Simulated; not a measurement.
Consider a (001) superlattice of 1 double layers of AlSb and 1 of InAs (both in the zinc blende type), in-plane lattice that of GaSb; the cell holds Al1Sb1In1As1; its two interfaces are unlike, and offsets are their mean.

The numbers are results of PBE (plane waves to 420 eV, PAW), not measurements. Scalar-relativistic, without spin–orbit coupling; with elements this heavy it can move edges by tenths of an eV. Its k-point mesh 7×7×5, Fermi–Dirac width 0.01 eV.

Problem. Predict its period and gap.

Solution. 
| Property | Result |
|---|---|
| period | 6.16 Å |
| in-plane lattice vector | 4.400 Å |
| strain of bulk InAs held on this lattice, in plane and along the normal | +0.57 %, then -0.71 % |
| PBE gap of the superlattice over the mesh and listed points off it | 0.11 eV |
